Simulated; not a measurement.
## Cost and accuracy: interaction energy of the frozen layers of silicene on silicene (AA stacking, each sheet's facing atoms in line with the other sheet's outer atoms; silicene a predicted or substrate-bound sheet, here free), by plane-wave cutoff

Single points on one relaxed geometry. Cost is the processor time of all runs that the value needs, as a ratio to the cheapest row; the runs were made on one class of machine, shared with other work, so the ratios are rough and given to one figure. The usual setting is 420 eV.

Level: PBE+D3(BJ), plane waves and PAW. Scalar-relativistic, without spin–orbit coupling.

Settings tried: 260 eV; 320 eV; 370 eV; 420 eV; 520 eV; 650 eV. The reference row is 650 eV, with -92.80 meV/Å².

Problem. Estimate the value and relative cost of each setting, and say which suffices for 0.20 meV/Å².

Solution. 
```json
[
 {"setting": "260 eV", "relative cost": "1", "interaction energy of the frozen layers (meV/Å²)": "-92.50"},
 {"setting": "320 eV", "relative cost": "2", "interaction energy of the frozen layers (meV/Å²)": "-92.69"},
 {"setting": "370 eV", "relative cost": "2", "interaction energy of the frozen layers (meV/Å²)": "-92.78"},
 {"setting": "420 eV", "relative cost": "2", "interaction energy of the frozen layers (meV/Å²)": "-92.80"},
 {"setting": "520 eV", "relative cost": "2", "interaction energy of the frozen layers (meV/Å²)": "-92.80"},
 {"setting": "650 eV", "relative cost": "5", "interaction energy of the frozen layers (meV/Å²)": "-92.80"}
]
```

Every row stays within 0.20 meV/Å² of the reference from 320 eV on (miss +0.11 meV/Å²), at a relative cost of 2 against 5.
